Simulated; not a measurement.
System: antifluorite K₂O. Method: PBE-D4 (plane waves, PAW).

Settings: plane-wave cutoff 520 eV, 10×10×10 k mesh, Fermi–Dirac smearing 0.01 eV, scalar-relativistic PAW data made under PBE.

Cell (relaxed at this level):

```cif
data_K8O4
_chemical_formula_sum 'K8 O4'
_space_group_name_H-M_alt 'Fm-3m'
_space_group_IT_number 225
_space_group_name_Hall '-F 4 2 3'
_cell_length_a 6.43149
_cell_length_b 6.43149
_cell_length_c 6.43149
_cell_angle_alpha 90.000
_cell_angle_beta 90.000
_cell_angle_gamma 90.000
loop_
_atom_site_label
_atom_site_type_symbol
_atom_site_symmetry_multiplicity
_atom_site_Wyckoff_symbol
_atom_site_fract_x
_atom_site_fract_y
_atom_site_fract_z
_atom_site_occupancy
K1 K 8 c 0.25000 0.25000 0.25000 1
O1 O 4 a 0.00000 0.00000 0.00000 1
```
(The calculation used a cell of 3 atoms; values per cell refer to that cell.)

Q: What does this level give for the band gap and smallest direct gap on the k points sampled?

A: 
- band gap = 1.79 eV (indirect)
- smallest direct gap on the k points sampled = 2.26 eV

The computed numbers hold no vibrational or temperature effects.
